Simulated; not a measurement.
YN under load (space group Fm-3m), r2SCAN, rigid bands. Condition of this run: hydrostatic pressure of -3 GPa (compression positive) (the target of the relaxation). Band gap 0.57 eV, N_c = 1.29e19 cm⁻³ and N_v = 3.77e19 cm⁻³ at 300 K, conductivity masses of 0.225 mₑ (electrons) and 0.514 mₑ (holes). Take k_BT = 0.02585 eV.

Task: What thermal injection velocity √(2k_BT/πm) limits a ballistic channel?

Result: 1.13e7 cm/s for electrons and 7.50e6 cm/s for holes, a ratio of √(m_h/m_e) = 1.51, for dilute carriers.

Task: What built-in voltage has an abrupt junction with N_A = 1e16 and N_D = 1e18 cm⁻³, all dopants ionised?

Result: V_bi = E_g/e − (k_BT/e) ln(N_c N_v/(N_A N_D)) = 0.57 − 0.02585 × 10.79 = 0.29 V, for the computed gap.

Task: Find the intrinsic carrier density and the intrinsic Fermi level.

Result: n_i = √(N_c N_v) exp(−E_g/2k_BT) = 2.21e19 × exp(−11.02) = 3.6e14 cm⁻³. The level lies (k_BT/2) ln(N_v/N_c) = 14 meV from mid-gap (positive towards the conduction band). Each 0.1 eV added to the gap lowers n_i by a factor of 6.9.

Rigid bands with the computed gap; masses take one relaxation time for all states. Spin-orbit coupling is left out; where it splits the top of the valence band, N_v and the p-type Seebeck coefficient come out somewhat high without it. Geometry: cell and atoms relaxed with PBEsol.
